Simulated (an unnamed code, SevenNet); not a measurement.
For K2PtC2 (P-3m1, No. 164, 5 atoms in the cell; start mp-976876), the machine-learned potential SevenNet-0 (trained on PBE and PBE+U data) gives:

- lattice constant a = 5.204 Å
- lattice parameter c = 5.237 Å

**Question.** What does PBEsol (unnamed code, PAW) give for the same quantities?

**Answer.** 
- lattice constant a: 5.099 Å (shrinks by 2.0 %)
- lattice parameter c: 5.189 Å (falls by 0.9 %)

Changes are worked out from the printed values.

Unless a cell is named, each level is at its own relaxed cell (SevenNet-0 24.56, PBEsol 23.37 Å³/atom).

Levels without +SOC leave out spin–orbit coupling, which shifts energies and cells of such heavy elements.

Caveats: the relaxation could not lower the start's symmetry, so the cell can be a saddle point above a distorted one (SevenNet-0, PBEsol). The unnamed code's density-functional and Hartree–Fock values are scalar-relativistic unless marked +SOC, with PAW data made under PBE.

A start named mp-… is a Materials Project structure, which need not be a measured phase.
